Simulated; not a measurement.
The parent structure is SrVO$_{3}$ in the cubic perovskite structure (space group Pm-3m, No. 221; a = 3.858 Å). Axes: x, y, z lie along the cube axes.

The values are results of PBE/PAW, no SOC, earlier PAW set, not measurements.

Before the change:

- Shortest interatomic distance: 1.929 Å
- Pressure: 0.0 GPa

The change: the cell is compressed by 4.40 % along y with no lateral relaxation; the atoms relax in the strained cell.

### Question
How does this affect the energy relative to the base, shortest interatomic distance and pressure?

### Answer
The energy goes up by 26 meV/atom; the shortest interatomic distance decreases by 0.085 Å, from 1.929 Å to 1.844 Å; the pressure (mean of the normal stresses, compression positive) goes from zero to 9.7 GPa.

Without a gap, meshes like the base's 12×12×12 leave anisotropic stresses uncertain by several tenths of a GPa, and small strain energies with them. Whether these cells are dynamically stable was not tested. Seeded moments were not kept for the base. No Hubbard U is applied, and correlation can decide whether such a compound is a metal. The final runs are not spin-polarised. An odd electron count without spin: SrVO3.
